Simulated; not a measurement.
Start from AlAs in the zinc blende structure (space group F-43m, No. 216).

Space group F-43m (No. 216); a = b = c = 5.677 Å, α = β = γ = 90.00°

```csv
atom,site,symmetry,x,y,z
As,4c,-43m,0.2500,0.2500,0.2500
Al,4a,-43m,0.0000,0.0000,0.0000
```
(The calculation used a cell of 2 atoms; values per cell refer to that cell.)

Calculations: r2SCAN (PAW; 500 eV plane waves; scalar-relativistic without spin-orbit coupling), earlier PAW set.

For the base:

* **Smallest direct gap**: 2.63 eV
* **Band gap**: 1.81 eV
* **Gap character**: indirect, Γ → X
* **Width of the top valence band**: 2.85 eV

Modification: Sb takes the place of As on all its sites; the structure is relaxed again.

Tabulated Pauling electronegativity and covalent radius: As 2.18, 1.19 Å; Sb 2.05, 1.39 Å.

**Question.** Estimate the effect on the smallest direct gap, band gap, gap character and width of the top valence band.

**Answer.** The smallest direct gap decreases by 0.60 eV (2.63 eV → 2.03 eV); the band gap falls by 0.308 eV, from 1.81 eV to 1.51 eV; the gap character goes from indirect, Γ → X to indirect, Γ → Γ–X (85 % along); the width of the top valence band drops by 0.08 eV to 2.77 eV.

With Sb present, leaving out spin-orbit coupling can change the band edges. Semilocal Kohn–Sham gaps tend to fall short of experiment. No phonon test of stability was made.
